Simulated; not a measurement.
Take MgAl$_{2}$O$_{4}$ in the spinel structure (space group Fd-3m, No. 227; a = 8.169 Å) as the base.

(Cell as relaxed with PBE.)

Levels (PAW): PBE (420 eV, no spin-orbit coupling); PBEsol (420 eV, scalar-relativistic without spin-orbit coupling).

Each level relaxes its own structure.

```csv
base,PBE,PBEsol
volume per atom,9.73 Å³,9.51 Å³
lattice parameter a,8.169 Å,8.106 Å
band gap,5.12 eV,5.21 eV
```

Now apply this change: an isotropic linear strain of −1.45 %; the atoms relax in the strained cell.

| quantity | PBE | PBEsol |
|---|---|---|
| band gap | 5.54 eV | 5.63 eV |
| electron mass | 0.38 mₑ (at Γ) | 0.39 mₑ (at Γ) |
| smallest direct gap | 5.55 eV | 5.64 eV |

PBE's band gap lies 0.085 eV below PBEsol's; PBE's smallest direct gap lies 0.085 eV below PBEsol's. Neither level is exact; PBEsol is the comparison here, not a measurement.

Effective masses come from finite differences of ±0.01 Å⁻¹. Whether these cells are dynamically stable was not tested.
